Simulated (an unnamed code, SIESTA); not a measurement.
Code comparison for WSi₂ (P1, 3 atoms in the cell)

Self-consistent single point.

```
WSi2
1.0
   -1.60500     1.60500     3.91500
    1.60500    -1.60500     3.91500
    1.60500     1.60500    -3.91500
Si W
2 1
Direct
  0.66697   0.68321   0.02534
  0.36399   0.30300   0.97961
  0.96903   0.01378   0.99505
```

Shared settings, as the unnamed code writes them: kpoints.mp_grid.grid = 7 7 9; magnetization.spin_orbit = true; scf.occupations.method = gaussian; scf.occupations.width = 0.136 eV. Potentials and cutoffs stand in the table.

```json
[
 {"code": "unnamed code", "model": "PBE with spin-orbit coupling, default PAW files", "pressure (GPa)": "9.34", "largest force (eV/Å)": "3.198", "cutoff": "420 eV"},
 {"code": "SIESTA", "model": "GGA PBE with spin-orbit coupling, numerical atomic orbitals TZP, PseudoDojo PBE fully relativistic norm-conserving potentials (rewritten from UPF to PSML)", "pressure (GPa)": "–", "largest force (eV/Å)": "3.250", "cutoff": "grid 300 Ry"}
]
```

Size of the force on each atom (eV/Å): Sizes of forces hide their directions.

```
code      Si1    Si2     W3
------  -----  -----  -----
unnamed  0.735  3.198  2.797
SIESTA  0.761  3.250  2.827
```

A dash marks a value that a program does not give, or that is left out as unsure.

The spread over the programs that give each value: largest force within 0.052 eV/Å.

SIESTA uses small atom-centred bases, whose incompleteness enters pressures, forces and empty levels differently from a plane-wave cutoff.

The starting cell has typed, rounded lattice constants, without a prior relaxation at this level. Its atoms were displaced at random from the sites of space group no. 139.

Keys are those of the unnamed code.
